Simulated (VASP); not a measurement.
## IrO2: stress against strain

IrO2 (rutile, P4_2/mnm, 10.960 Å³/atom and stress up to 0.28 GPa in the relaxed cell, c along z) under an equal strain ε along x and y, with z held. PBE in VASP (plane waves, PAW), 600 eV, 10×10×14 Γ-centred mesh, Methfessel-Paxton smearing 0.10 eV; ions are relaxed, or left where forces stay under 0.02 eV/Å, within the symmetry of each cell. Stress is positive for a compressed cell.

Here s stands for strain and y for stress xx.

```csv
strain (%),stress xx (GPa)
-2.50,?
-1.50,8.70
-1.00,5.54
0.00,-0.28
0.50,-3.01
1.50,-8.02
```

Taking a straight line for y over the 5 complete rows: Means: s -0.10000, y 0.586. About the means, the sum of products is -31.832 and the sum of squares of s is 5.7000; the slope is their ratio. Least squares gives y = 0.028 - 5.5846·s. Residuals (row less fit): 0.295, -0.073, -0.308, -0.246, 0.329; standard error 0.344 (degrees of freedom: 3). The slope gives the elastic constants C11 + C12 = about 560 GPa.

Q: What does the fit predict for y at s = -2.50, and how far is the calculated value from it?

A: y = 0.028 - 5.5846 × (-2.5) = 13.990 GPa. The calculation gives 15.50 GPa, 1.510 GPa above the prediction (6.4 % of the range of y in the table). The row lies outside the fitted rows, so this is an extrapolation. From the scatter of the fitted rows alone, a prediction at this place has a standard error of 0.512 GPa, so the miss is 2.9 times that.

A polynomial of degree 2 through the 9 other runs of the series gives 15.40 there, so most of the miss is curvature that the fit leaves out. In a metal these values are sensitive to mesh and smearing; energies are taken to zero smearing, stresses follow the free energy. The runs aren't spin-polarised. Spin-orbit coupling is left out, which can shift these values for the heavy elements here. Rows are the converged runs of the series near zero and its far end, less any whose ions stayed unrelaxed beside relaxed ones; series whose fitted rows scatter by over a few per cent of the range, as at a crossing or softening among them, aren't shown in this form. Most that stay on the fit to the last digits aren't either.
